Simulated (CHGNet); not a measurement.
# Antifluorite Li2Se

The numbers are results of the machine-learned potential CHGNet-r²SCAN (trained on r²SCAN data), not measurements.

Cell: relaxed at this level.

| Item | Result |
|---|---|
| lattice constant a | 5.952 Å |
| volume per atom | 17.57 Å³/atom |

Measured, for comparison: lattice constant a 6.002 Å, equilibrium volume per atom 18.02 Å³/atom (temperature not stated, no zero-point or thermal correction; as tabulated in Syrotyuk et al. (2015), arXiv:1510.06546). Computed (rounded) less measured: lattice constant a -0.8 %, equilibrium volume per atom -2.5 %. A static lattice is as a rule a little smaller and stiffer than an uncorrected measurement, which narrows the difference in the lattice constant a and would widen misses of the other sign.

A machine-learned potential is trained on density-functional data: it inherits that level's misses and adds fitting errors of its own.
